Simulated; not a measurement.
L1₂ (Cu3Au-type) Pt₃Co

The numbers are results of PBE0 (plane waves, PAW), not measurements.

Run with plane-wave cutoff 460 eV, 8×8×8 k mesh, Fermi–Dirac smearing 0.05 eV, spin-polarised with parallel moments, scalar-relativistic PAW data made under PBE.

Cell (relaxed at this level):

```yaml
crystal:
  lattice:
    - [3.88197, 0.00000, 0.00000]
    - [0.00000, 3.88197, 0.00000]
    - [0.00000, 0.00000, 3.88197]
  atoms:
    - { symbol: Co, position: [0.00000, 0.00000, 0.00000], spin: 2.0 }
    - { symbol: Pt, position: [0.00000, 0.50000, 0.50000] }
    - { symbol: Pt, position: [0.50000, 0.00000, 0.50000] }
    - { symbol: Pt, position: [0.50000, 0.50000, 0.00000] }
```

* **bulk modulus B0**: 219 GPa
* **magnetic moment (largest site, within a sphere)**: 2.49 μB

Spins in the cell block are starting values.

Moments are spin moments.

Spin–orbit coupling is not included.

Static lattice: no zero-point or thermal effects.

The program is a quantum-chemistry and plane-wave code.
